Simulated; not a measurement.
For cubic perovskite RbCaF3 (cubic form, which distorts at low temperature), LDA (PAW) gives:

```
Property                  Result
------------------  ------------
lattice constant a       4.349 Å
bulk modulus            63.6 GPa
cohesive energy     5.32 eV/atom
band gap                 6.64 eV
```

Q: What does r²SCAN (plane waves, PAW) give for the same quantities?

A: 
- lattice constant a: 4.449 Å (goes up by 2.3 %)
- bulk modulus: 55.1 GPa (decreases by 13 %)
- cohesive energy: 4.81 eV/atom (falls by 0.51 eV/atom)
- band gap: 7.44 eV (goes up by 0.80 eV)

Changes are worked out from the printed values.

Unless a cell is named, each level is at its own relaxed cell (LDA 16.45, r²SCAN 17.61 Å³/atom).

Spin–orbit coupling is included only where a level's name says +SOC; with heavier elements it mostly lowers gaps and can invert bands. Density-functional gaps are differences of (generalised) Kohn–Sham levels.

Caveats: the relaxation could not lower the start's symmetry, so the cell can be a saddle point above a distorted one (LDA, r²SCAN). The program's density-functional and Hartree–Fock values are scalar-relativistic unless marked +SOC, with PAW data made under PBE.
